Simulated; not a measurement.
# LaAlO₃ (R-3c, No. 167): properties by level of theory

```csv
level (code),lattice constant a (Å),lattice parameter c (Å)
LDA,5.301,12.934
PBE,___,13.193
PBE-D3(BJ),5.372,13.098
r²SCAN+rVV10,5.352,13.075
HSE06,5.357,13.067
```

### Question
Fill in the missing entries.

### Answer

- PBE, lattice constant a (Å): 5.412

The program's density-functional and Hartree–Fock values are scalar-relativistic unless marked +SOC, with PAW data made under PBE.

The computed numbers hold no vibrational or temperature effects.
